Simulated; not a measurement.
Results of r²SCAN+rVV10 (plane waves, PAW) for TeO2 (P4₁2₁2, No. 92).

Run with plane-wave cutoff 560 eV, 8×8×6 k mesh (along the axes of the cell as run), Fermi–Dirac smearing 0.01 eV, scalar-relativistic PAW data made under PBE.

Cell (relaxed at this level):

```
CELL_PARAMETERS angstrom
      4.78743     0.00000     0.00000
      0.00000     4.78743     0.00000
      0.00000     0.00000     7.62875
ATOMIC_POSITIONS crystal
  Te 0.52379 0.47621 0.75000
  Te 0.97621 0.97621 0.50000
  Te 0.47621 0.52379 0.25000
  Te 0.02379 0.02379 0.00000
  O  0.25896 0.13700 0.81415
  O  0.36300 0.75896 0.06415
  O  0.74104 0.86300 0.31415
  O  0.63700 0.24104 0.56415
  O  0.75896 0.36300 0.93585
  O  0.86300 0.74104 0.68585
  O  0.24104 0.63700 0.43585
  O  0.13700 0.25896 0.18585
```

### Question
Give the computed band gap, smallest direct gap on the k points sampled and direct gap at Γ.

### Answer

- band gap = 3.43 eV
- smallest direct gap on the k points sampled = 3.52 eV
- direct gap at Γ = 4.02 eV

Spin–orbit coupling is not included.
